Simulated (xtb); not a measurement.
xtb 6.7.1, GFN1-xTB: Ca(OMe)(acac)(dme) (C[O][Ca]12([O]C(C)=CC(C)=[O]->1)<-[O](C)CC[O]->2C), 36 atoms. The geometry is a generated start, not checked to be a minimum at this level.

```yaml
run_flags: --grad
method: GFN1-xTB
"--acc": 1 (default)
"--etemp (K)": 300 (default)
basis_functions: 110
valence_electrons: 92
```

One run each on 1 thread. Values of broydamp tried: 0.02, 0.05, 0.1, 0.2, 0.4 (default), 0.6, 0.8, 1.

Which value of broydamp needs the fewest SCC iterations, and what happens away from it?

Fewest SCC iterations, within one of each other: 0.4 (default) with 11, 0.6 with 12. The count rises to 18 at 0.02. All converge to one solution.

```
broydamp       SCC iterations            end
-------------  --------------  -------------
0.02                       18  same solution
0.05                       18  same solution
0.1                        16  same solution
0.2                        13  same solution
0.4 (default)              11  same solution
0.6                        12  same solution
0.8                        14  same solution
1                          15  same solution
```
